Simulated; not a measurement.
**Defect calculation: P_Si+As_Si in silicon**

Level of theory: PBE, PAW (plane waves to 420 eV). The supercell holds 64 host sites (2×2×2 repeats of the unit cell), with a 2×2×2 shifted k-point sampling for the final energies. Sites at the start: the Si site; Si 2.37 Å away. Charged cells carry a point-charge image correction with potential alignment at far atoms. Dielectric constants: PBE linear response of the host. Host gap at this level: 0.61 eV. These values are not converged in cell size to better than tenths of an eV. PBE underestimates the host's gap, which shifts levels and can delocalise carriers. Spin–orbit coupling is left out. Each state is the lowest found from its start.

```csv
charge,moment (μB),point group,largest move off a lattice site (Å),image correction with alignment (eV)
+2†,not spin-polarised,–,0.09,0.69
+1†,fractional,–,0.18,0.21
0,not spin-polarised,C3v,0.46,0.00
```

† Not settled in this cell, so no level is given: charge +2: level within 0.1 eV of a band edge or past it; charge +1: fractional moment, a level filled in part.

Point groups are those of the whole cell at tolerances of 0.03 and 0.1 Å ("near" where only the looser one holds); none is given for unsettled states.

Starting moments that weren't kept: charge +1 began with 1 μB and ended with 0.5.

All states together cost very roughly 50 core-minutes.
